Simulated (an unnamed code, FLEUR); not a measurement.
A FLEUR input for a self-consistent single point of TiSi2 (Fddd, 6 atoms in the cell) (DFT, PBE, all-electron FLAPW (FLEUR), scalar-relativistic valence):

Input of the input generator:

```
TiSi2
&input film=f /
-0.0000000000 0.6947352076 0.7192655917
0.4031743455 -0.0000000000 0.7192655917
0.4031743455 0.6947352076 -0.0000000000
11.2173865523
1.0 1.0 1.0

6
22 0.5000000000 0.5000000000 0.5000000000
22 0.7500000000 0.7500000000 0.7500000000
14 0.8374300000 0.1625700000 0.8374300000
14 0.1625700000 0.8374300000 0.1625700000
14 0.4125700000 0.0874300000 0.4125700000
14 0.0874300000 0.4125700000 0.0874300000

&comp jspins=1 /
&kpt div1=7 div2=7 div3=7 /
&end /
```

```xml
<?xml version="1.0" encoding="UTF-8" standalone="no"?>
<fleurInput fleurInputVersion="0.39">
   <comment>
      TiSi2                                                                                               
   </comment>
   <calculationSetup>
      <cutoffs Kmax="4.4" Gmax="17.6" GmaxXC="17.6" numbands="0"/>
      <scfLoop itmax="100" minDistance="0.00001" maxIterBroyd="99" imix="Anderson" alpha="0.05" precondParam="0.0" spinf="2.0"/>
      <coreElectrons ctail="T" frcor="F" kcrel="0" coretail_lmax="0"/>
      <xcFunctional name="pbe" relativisticCorrections="F"/>
      <magnetism jspins="1"/>
      <soc l_soc="F" theta="0.0" phi="0.0" spav="F"/>
      <expertModes spex="0" secvar="F"/>
      <geometryOptimization l_f="T" forcealpha="1.0" forcemix="BFGS" epsdisp="0.00001" epsforce="0.00001"/>
      <ldaU l_linMix="F" mixParam="0.05" spinf="1.0"/>
   </calculationSetup>
   <cell>
      <bzIntegration valenceElectrons="40.0" mode="gauss" fermiSmearingEnergy="0.00183747">
         <kPointListSelection listName="default-1"/>
         <!-- k-points included here -->
         <xi:include xmlns:xi="http://www.w3.org/2001/XInclude" href="kpts.xml"> </xi:include>
      </bzIntegration>
      <!-- symmetry operations included here -->
      <xi:include xmlns:xi="http://www.w3.org/2001/XInclude" href="sym.xml"> </xi:include>
      <bulkLattice scale="1.0">
         <bravaisMatrix>
            <row-1>    0.0000000000000000     7.7931133751415889     8.0682801758676828</row-1>
            <row-2>    4.5225624814440541     0.0000000000000000     8.0682801758676828</row-2>
            <row-3>    4.5225624814440541     7.7931133751415889     0.0000000000000000</row-3>
         </bravaisMatrix>
      </bulkLattice>
   </cell>
   <atomSpecies>
      <species name="Titanium (Ti)" element="Ti" atomicNumber="22">
         <mtSphere radius="2.27" gridPoints="801" logIncrement="0.015"/>
         <atomicCutoffs lmax="10" lnonsphr="8"/>
         <electronConfig flipSpins="F">
            <coreConfig>(1s1/2) (2s1/2) (2p1/2) (2p3/2)</coreConfig>
            <valenceConfig>(3s1/2) (3p1/2) (3p3/2) (4s1/2) (3d3/2) (3d5/2)</valenceConfig>
            <stateOccupation state="(3d3/2)" spinUp="0.4" spinDown="0.4"/>
            <stateOccupation state="(3d5/2)" spinUp="0.6" spinDown="0.6"/>
         </electronConfig>
         <energyParameters s="4" p="4" d="3" f="4"/>
         <lo type="SCLO" l="0" n="3" eDeriv="0"/>
         <lo type="SCLO" l="1" n="3" eDeriv="0"/>
      </species>
      <species name="Silicon (Si)" element="Si" atomicNumber="14">
         <mtSphere radius="2.22" gridPoints="783" logIncrement="0.015"/>
         <atomicCutoffs lmax="8" lnonsphr="6"/>
         <electronConfig flipSpins="F">
            <coreConfig>(1s1/2) (2s1/2) (2p1/2) (2p3/2)</coreConfig>
            <valenceConfig>(3s1/2) (3p1/2) (3p3/2)</valenceConfig>
            <stateOccupation state="(3p1/2)" spinUp="0.3333333333333" spinDown="0.3333333333333"/>
            <stateOccupation state="(3p3/2)" spinUp="0.6666666666667" spinDown="0.6666666666667"/>
         </electronConfig>
         <energyParameters s="3" p="3" d="3" f="4"/>
      </species>
   </atomSpecies>
   <atomGroups>
      <atomGroup species="Titanium (Ti)">
         <relPos label="                   1">3.000/8.000 3.000/8.000 3.000/8.000</relPos>
         <relPos label="                   2">-3.000/8.000 -3.000/8.000 -3.000/8.000</relPos>
         <force calculate="T" relaxXYZ="TTT"/>
      </atomGroup>
      <atomGroup species="Silicon (Si)">
         <relPos label="                   3">-.2875700000 .0375700000 -.2875700000</relPos>
         <relPos label="                   4">.0375700000 -.2875700000 .0375700000</relPos>
         <relPos label="                   5">.2875700000 -.0375700000 .2875700000</relPos>
         <relPos label="                   6">-.0375700000 .2875700000 -.0375700000</relPos>
         <force calculate="T" relaxXYZ="TTT"/>
      </atomGroup>
   </atomGroups>
   <output dos="F" band="F" slice="F">
      <checks vchk="F" cdinf="F"/>
      <bandDOS minEnergy="-.5*Htr" maxEnergy="0.5*Htr" sigma="0.015" storeEVData="T"/>
      <vacuumDOS vacdos="F" integ="F" star="F" nstars="0" locx1="0.0" locy1="0.0" locx2="0.0" locy2="0.0" nstm="0" tworkf="0.0"/>
      <unfoldingBand unfoldBand="F" supercellX="1" supercellY="1" supercellZ="1"/>
      <plotting iplot="0" polar="F">
         <plot TwoD="T" vec1="  1.0  0.0  0.0" vec2="  0.0  1.0  0.0" vec3="  0.0  0.0  1.0" zero="  0.0  0.0  0.0" file="plot"/>
      </plotting>
      <chargeDensitySlicing numkpt="0" minEigenval="0.0" maxEigenval="0.0" nnne="0" pallst="F"/>
      <specialOutput eonly="F"/>
      <magneticCircularDichroism mcd="F" energyLo="-10.0" energyUp="0.0"/>
   </output>
  <!-- We include the file relax.xml here to enable relaxations (see documentation) -->
  <xi:include xmlns:xi="http://www.w3.org/2001/XInclude" href="relax.xml"> <xi:fallback/> </xi:include>
</fleurInput>
```

Question: Write the same calculation as an input for the unnamed code.

Answer: One input that does it (others would too):

Unnamed-code input:
```yaml
# TiSi2
crystal:
  lattice:
    - [0.00000000, 4.12393800, 4.26955000]
    - [2.39323700, 0.00000000, 4.26955000]
    - [2.39323700, 4.12393800, 0.00000000]
  atoms:
    - { symbol: Ti, position_ang: [2.39323700, 4.12393800, 4.26955000] }
    - { symbol: Ti, position_ang: [3.58985550, 6.18590700, 6.40432500] }
    - { symbol: Si, position_ang: [2.39323700, 6.90701880, 4.26955000] }
    - { symbol: Si, position_ang: [2.39323700, 1.34085720, 4.26955000] }
    - { symbol: Si, position_ang: [1.19661850, 3.40282620, 2.13477500] }
    - { symbol: Si, position_ang: [1.19661850, 0.72111180, 2.13477500] }
kpoints:
  mp_grid: { grid: [7, 7, 7] }
hamiltonian:
  xc: pbe
  pseudopotentials: { paw: { folder: ./paw }, kind: paw }
scf:
  occupations: { method: gaussian, width: 0.05 }
output:
  forces: true
  eigenvalues: true
  stress: true
```

Basis settings and potentials, where a program has them, do not carry over. This input uses DFT, PBE, plane waves, PAW files. Both were run: largest force 0.019 eV/Å in FLEUR and 0.019 in the unnamed code.

On the unnamed code: the starting cell comes from a database of computed structures (which also holds hypothetical and non-ambient phases and stackings), without a prior relaxation at this level. Its lattice was rescaled by a random factor within 2.5 % of one. For this run, on top of that: lattice scaled by 0.98. Spin polarisation is off.

On FLEUR: the starting cell comes from a database of computed structures (which also holds hypothetical and non-ambient phases and stackings), without a prior relaxation at this level. Its lattice was rescaled by a random factor within 2.5 % of one. For this run, on top of that: lattice scaled by 0.98. Spin polarisation is off. Values depend on the basis (sphere radii, cutoffs, local orbitals), which need not be converged.
